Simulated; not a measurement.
Method: PBE (plane waves to 420 eV, PAW).

Host crystal: TaAs, a metal or without a clear band gap (PBE).

Planar average of the electrostatic potential across the slab, in eV from the Fermi level, for H on the 1x1 (001) surface of TaAs (cut with top plane As), one in a 1x1 cell, started at the site 'top As':

(z (Å), V (eV)): (5.25, 5.29); (5.54, 5.29); (5.83, 5.29); (6.12, 5.29); (6.42, 5.29); (6.71, 5.28); (7.00, 5.27); (7.29, 5.23); (7.58, 5.15); (7.88, 4.97); (8.17, 4.56); (8.46, 3.62); (8.75, 1.35); (9.04, -0.77); (9.33, -0.69); (9.62, -0.50); (9.92, -1.43); (10.21, -1.93); (10.50, -1.58); (10.79, -4.00); (11.08, -8.59); (11.38, -12.83); (11.67, -14.53); (11.96, -12.84); (12.25, -8.15); (12.54, -4.21); (12.83, -3.11); (13.12, -2.78); (13.42, -1.77); (13.71, -3.42); (14.00, -7.71); (14.29, -12.33); (14.58, -14.88); (14.88, -13.75); (15.17, -9.05); (15.46, -4.82); (15.75, -3.40); (16.04, -2.97); (16.33, -2.08); (16.62, -3.93); (16.92, -8.27); (17.21, -12.44); (17.50, -13.82); (17.79, -12.55); (18.08, -8.58); (18.38, -4.44); (18.67, -2.93); (18.96, -2.63); (19.25, -0.61); (19.54, 1.71); (19.83, 1.48); (20.12, 1.60); (20.42, 3.00); (20.71, 3.52); (21.00, 3.73); (21.29, 3.83); (21.58, 3.87); (21.88, 3.88); (22.17, 3.89); (22.46, 3.90); (22.75, 3.90); (23.04, 3.90); (23.33, 3.90); (23.62, 3.90); (23.92, 3.90); (24.21, 3.90)

Model: 8-atom slab, 8.9 Å thick at the start under the adsorbate (thin: gaps and levels are the slab's own), 8x8x1 mesh, Fermi-Dirac 0.1 eV, dipole correction, 3 atoms held, the rest relaxed; symmetry of the start imposed; no spin, no spin-orbit, no U, no dispersion correction. At the end it is bonded to As. In PBE it is, or lies within 0.03 eV of, the lowest of the starts that converged.

Question: The surface cell has an area of 11.99 Å². What dipole along the normal does the step between the two vacuum levels imply?

Answer: the top vacuum level lies 1.39 eV below the bottom one; p = −ε₀ A ΔV (ε₀ = 0.005526 e/(V·Å)) gives 0.09 e·Å a cell.
